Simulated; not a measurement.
System: interstitial O in wurtzite ZnO (neutral cell). The step: a concerted move, in which O travels most; the atom moves 1.20 Å along (-0.13, 0.08, 0.20) of the unit cell; the moving atom starts with neighbours O at 1.48; 2 Zn at 1.95 Å and ends with O at 1.48; 2 Zn at 1.95 Å. DFT values are from the program (plane-wave PAW, 420 eV unless said) in a cell of 72 host sites, spin-restricted, static, with no finite-size correction. The charge state is imposed; whether it is stable for some Fermi level was not computed. Sites that were not tried may lie lower. For the PBE band: the program found a first-order saddle point.

```json
[
 {"Level": "PBE, one k-point at (0.125, 0.250, 0.250), band relaxed", "Forward barrier (eV)": "0.27", "Cost of the band or of the saddle's single point": "around 40 core-minutes (rough)"},
 {"Level": "PBE, a 2×2×2 k-point mesh shifted by half a step along c, same geometries", "Forward barrier (eV)": "0.23", "Cost of the band or of the saddle's single point": "very roughly 2.4 core-minutes"},
 {"Level": "r2SCAN at 500 eV, one k-point at (0.125, 0.250, 0.250), same geometries", "Forward barrier (eV)": "0.29", "Cost of the band or of the saddle's single point": "around 90 core-seconds (rough)"}
]
```

The program is a quantum-chemistry and plane-wave code.
